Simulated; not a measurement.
Structure of liquid or glassy (it is in mid-quench) Si$_{24}$O$_{48}$W (periodic cell): The frame is taken from the quench, at a set temperature of 2537 K (mean kinetic temperature of the ramp that ends there 2708 K), run with the CHGNet potential and a short-range wall. O atoms were pushed apart under 1.9 Å during the dynamics, to hinder bonds among them. The volume is set by the preparation, not predicted. It is a model cell: composition and starting density were chosen by hand, and all elements were melted together. Formal charges leave 6 electrons over. The stretch lasted under a few ps.

```
WO48Si24
1.0
   10.33591     0.00000     0.00000
    0.00000    10.33591     0.00000
    0.00000     0.00000    10.33591
Si O W
24 48 1
Direct
  0.83657   0.30016   0.66144
  0.34692   0.22262   0.91832
  0.79210   0.34102   0.12128
  0.69934   0.94517   0.75599
  0.02336   0.20296   0.29954
  0.99133   0.04034   0.68109
  0.99353   0.76143   0.75976
  0.36351   0.66899   0.29772
  0.95815   0.91420   0.40519
  0.93302   0.60809   0.98518
  0.66204   0.90428   0.99656
  0.85330   0.82464   0.17261
  0.66877   0.40101   0.40758
  0.17887   0.33601   0.54119
  0.31856   0.07516   0.64889
  0.88207   0.55115   0.56525
  0.24750   0.67691   0.67342
  0.09543   0.63707   0.41527
  0.16663   0.45332   0.83976
  0.63544   0.22296   0.88150
  0.47086   0.82112   0.55917
  0.38543   0.38071   0.38172
  0.30290   0.13132   0.19056
  0.36351   0.87949   0.09199
  0.82752   0.47657   0.02672
  0.71137   0.82845   0.11544
  0.62071   0.07267   0.84909
  0.06827   0.27763   0.42724
  0.97040   0.67790   0.60741
  0.36308   0.14011   0.05252
  0.09009   0.81963   0.38769
  0.21031   0.63790   0.31524
  0.24021   0.34193   0.92173
  0.96700   0.53878   0.42015
  0.14786   0.17804   0.21254
  0.14119   0.74953   0.75674
  0.79552   0.31383   0.48979
  0.90691   0.90142   0.76094
  0.42043   0.99120   0.54268
  0.06392   0.52644   0.92444
  0.19099   0.63269   0.54792
  0.92986   0.91405   0.08141
  0.96200   0.05377   0.32716
  0.37300   0.76008   0.67413
  0.27136   0.44362   0.47681
  0.69917   0.37657   0.24714
  0.51901   0.39120   0.47567
  0.36332   0.12155   0.79399
  0.28850   0.21971   0.55024
  0.71054   0.26855   0.01099
  0.90532   0.73294   0.87627
  0.28240   0.89652   0.96668
  0.89340   0.15707   0.72517
  0.50836   0.28626   0.92614
  0.27354   0.54755   0.75351
  0.28747   0.97492   0.21099
  0.94893   0.68596   0.13500
  0.42386   0.51618   0.28240
  0.93534   0.96212   0.55038
  0.49882   0.97038   0.06502
  0.91416   0.24481   0.19033
  0.61292   0.81900   0.61131
  0.70267   0.27867   0.73136
  0.84120   0.81167   0.34152
  0.36317   0.25684   0.28521
  0.75088   0.54122   0.46739
  0.13927   0.37650   0.68628
  0.36169   0.72713   0.15883
  0.15834   0.02480   0.68922
  0.65744   0.82207   0.85714
  0.90347   0.43406   0.66796
  0.42883   0.78448   0.40878
  0.10062   0.88615   0.02414
```

Computed with PBE, scalar-relativistic without spin-orbit coupling (plane waves to 420 eV, PAW). Sampling: the zone centre alone; Fermi-Dirac width 0.1 eV; no spin polarisation.

Task: What static pressure (without the ions' kinetic part) does the frame have on this sampling and cutoff?

Result: -2.76 GPa

Task: Give the forces on the atoms.

Result: 
| atom | Fx | Fy | Fz |
|---|---|---|---|
| Si1 | -3.42 | -3.65 | -3.88 |
| Si2 | 3.94 | 0.84 | -0.25 |
| Si3 | 1.69 | 0.62 | 0.95 |
| Si4 | -1.16 | -1.10 | -1.98 |
| Si5 | -1.48 | -2.41 | -1.24 |
| Si6 | 0.27 | -3.93 | -0.83 |
| Si7 | -2.06 | 1.70 | -5.04 |
| Si8 | 0.44 | -1.68 | 3.20 |
| Si9 | 1.28 | -0.84 | -1.37 |
| Si10 | -0.49 | -1.72 | 2.80 |
| Si11 | -5.15 | 2.69 | -1.46 |
| Si12 | 0.75 | -4.99 | 5.07 |
| Si13 | 3.98 | 0.56 | 2.37 |
| Si14 | 0.05 | -2.23 | -0.24 |
| Si15 | -1.32 | 1.50 | -3.18 |
| Si16 | -0.58 | 0.23 | -5.29 |
| Si17 | 1.56 | -0.90 | 2.51 |
| Si18 | 0.43 | 3.63 | 1.61 |
| Si19 | 3.49 | -0.27 | -5.44 |
| Si20 | 2.81 | 1.92 | -2.39 |
| Si21 | -1.96 | 2.31 | -0.53 |
| Si22 | 1.21 | 2.35 | -1.35 |
| Si23 | -3.25 | 2.30 | 3.88 |
| Si24 | 3.19 | 0.54 | 4.70 |
| O25 | 1.84 | 1.41 | 0.09 |
| O26 | -0.58 | -2.14 | 2.00 |
| O27 | 0.95 | -2.96 | -0.14 |
| O28 | 0.78 | 1.36 | 2.68 |
| O29 | -2.92 | 0.71 | 3.31 |
| O30 | -1.33 | 2.32 | -2.56 |
| O31 | -2.30 | -0.92 | 1.03 |
| O32 | 0.27 | -1.22 | -1.66 |
| O33 | 0.55 | -1.26 | 0.26 |
| O34 | 3.19 | 0.91 | 0.33 |
| O35 | 2.20 | -0.34 | -1.44 |
| O36 | 0.60 | 1.85 | 2.03 |
| O37 | -1.30 | -1.46 | 1.39 |
| O38 | 2.40 | 3.20 | -0.64 |
| O39 | -1.95 | -0.01 | 3.44 |
| O40 | -1.93 | 1.05 | 0.92 |
| O41 | -2.69 | -0.04 | -4.48 |
| O42 | 2.20 | 3.79 | -1.62 |
| O43 | 0.39 | -0.16 | 0.23 |
| O44 | 2.32 | 1.71 | -1.25 |
| O45 | 0.64 | -1.45 | -1.81 |
| O46 | -0.73 | 0.51 | 1.57 |
| O47 | 1.71 | -1.04 | -1.99 |
| O48 | -0.57 | 0.58 | 0.12 |
| O49 | 0.32 | -2.93 | 1.89 |
| O50 | 1.91 | -1.37 | 0.46 |
| O51 | -1.97 | -6.25 | 5.32 |
| O52 | -4.08 | -0.74 | -1.87 |
| O53 | 2.42 | 1.04 | -1.19 |
| O54 | -6.27 | 0.91 | -0.83 |
| O55 | -0.38 | -1.76 | 3.81 |
| O56 | 1.37 | -0.79 | -0.42 |
| O57 | -1.26 | -0.51 | -1.98 |
| O58 | -0.49 | 0.08 | 1.37 |
| O59 | 0.54 | 1.46 | 0.66 |
| O60 | 2.75 | -4.19 | -0.74 |
| O61 | -1.84 | 2.74 | -1.16 |
| O62 | 1.70 | 0.95 | 0.83 |
| O63 | -2.66 | 0.43 | 3.51 |
| O64 | 0.96 | 2.46 | -2.61 |
| O65 | 0.65 | -0.83 | -0.11 |
| O66 | -2.21 | -0.04 | 1.09 |
| O67 | -1.56 | -0.53 | 1.57 |
| O68 | 1.32 | 3.65 | -3.94 |
| O69 | -1.35 | 0.88 | -0.69 |
| O70 | 0.05 | 1.22 | 1.30 |
| O71 | 1.19 | 2.78 | 1.63 |
| O72 | -0.53 | -2.79 | -1.16 |
| W73 | 1.45 | 0.22 | -1.21 |
(forces in eV/Å)
